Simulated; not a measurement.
Adsorption energy and surface dipole of O on the 1x1 (001) (indexed on the two-atom tetragonal cell) surface of TiAl (cut with top plane Al), one in a 2x2 cell, started at the site 'bridge Al-Al (span 2.8 Å)', worked from the runs' numbers; total energies count from the potentials' own zero.

These are RPBE, at the PBE geometry (plane waves to 420 eV, PAW) values and carry that method's errors.

Model: 21-atom slab, 7.9 Å thick at the start under the adsorbate (thin: gaps and levels are the slab's own), 5x5x1 mesh, Fermi-Dirac 0.1 eV, dipole correction, single point; on the structure that PBE left under its start's symmetry; no spin, no spin-orbit, no U, no dispersion correction. At the end it is bonded to 2 Al. In PBE it is, or lies within 0.03 eV of, the lowest of the starts that converged; the order may differ at this level.

```tsv
quantity	value
slab with the adsorbate	-27089.620 eV
clean slab, same cell and mesh	-26519.245 eV
reference, ½ O2(g)	-566.945 eV
area of the cell	31.93 Å²
change of the step from the bottom to the top vacuum level	0.621 eV
```

What is the adsorption energy against this reference?

E(slab + adsorbate) − E(slab) − E(reference) = -3.43 eV, so in this state the adsorbate is more stable than in the reference, at a coverage of 3.13 a nm².

What dipole does adsorption add to the slab along the outward normal (Helmholtz relation, ε₀ = 0.005526 e/(V·Å))?

p = −ε₀·A·ΔV = -0.110 e·Å = -0.53 D; its negative end points to the vacuum, which raises the vacuum level.
